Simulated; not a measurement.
Start from Ga2Se3 (space group Cc, No. 9).

```yaml
crystal:
  lattice:
    - [3.32476, -5.82461, 0.00000]
    - [3.32476, 5.82461, 0.00000]
    - [-2.14360, 0.00000, 6.28168]
  atoms:
    - { symbol: Ga, position: [0.78170, 0.27889, 0.50498] }
    - { symbol: Ga, position: [0.27889, 0.78170, 0.00498] }
    - { symbol: Ga, position: [0.41433, 0.58579, 0.50121] }
    - { symbol: Ga, position: [0.58579, 0.41433, 0.00121] }
    - { symbol: Se, position: [0.59329, 0.74906, 0.88919] }
    - { symbol: Se, position: [0.74906, 0.59329, 0.38919] }
    - { symbol: Se, position: [0.04624, 0.21091, 0.35826] }
    - { symbol: Se, position: [0.21091, 0.04624, 0.85826] }
    - { symbol: Se, position: [0.37728, 0.90299, 0.39396] }
    - { symbol: Se, position: [0.90299, 0.37728, 0.89396] }
```

Computed with PBEsol/PAW, scalar-relativistic without spin-orbit coupling.

Before the change:

- Width of the top valence band: 0.88 eV
- Valley order: Γ 1.08 eV; L₂ (0, 1/2, 1/2) 1.49 eV; Y (1/2, 1/2, 0) 1.58 eV; V₂ (0, 1/2, 0) 2.34 eV

Modification: cell and atoms relaxed at a pressure of 0.3 GPa.

Q: What does the calculation give for the width of the top valence band after the change?

A: The width of the top valence band increases by 0.03 eV (0.88 eV → 0.91 eV).

Q: What happens to the valley order?

A: The valley order (the lowest conduction-band minima on the path, energy above the VBM, named in the base's zone) goes from Γ 1.08 eV; L₂ (0, 1/2, 1/2) 1.49 eV; Y (1/2, 1/2, 0) 1.58 eV; V₂ (0, 1/2, 0) 2.34 eV to Γ 1.08 eV; L₂ (0, 1/2, 1/2) 1.49 eV; Y (1/2, 1/2, 0) 1.57 eV; V₂ (0, 1/2, 0) 2.32 eV.

The levels and masses belong to the bands next to the band gap. Load acts through the strain it causes; cell and atoms are relaxed under it. No phonon test of stability was made.
